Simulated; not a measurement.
**ZnSiP2: response to strain**

The reference is ZnSiP2 in the chalcopyrite structure (space group I-42d, No. 122; a = 5.306 Å, c = 10.380 Å).

Strains are applied to the cell and any free atomic positions relax.

The values are results of LDA (PAW; 420 eV plane waves; no SOC), not measurements.

```tsv
change	band gap	hole mass	width of the top valence band
base	1.11 eV	0.17 mₑ along c, 0.36 mₑ across (at Γ)	1.35 eV
isotropic strain −3.00 %	0.89 eV	0.20 mₑ along c, 0.32 mₑ across (at Γ)	1.56 eV
isotropic strain −2.25 %	0.95 eV	0.19 mₑ along c, 0.33 mₑ across (at Γ)	1.51 eV
isotropic strain −1.50 %	1.00 eV	0.18 mₑ along c, 0.34 mₑ across (at Γ)	1.46 eV
isotropic strain −0.75 %	1.06 eV	0.18 mₑ along c, 0.35 mₑ across (at Γ)	1.41 eV
```

Masses are band curvatures over ±0.01 Å⁻¹ around the edge. Stability against distortions was not tested.
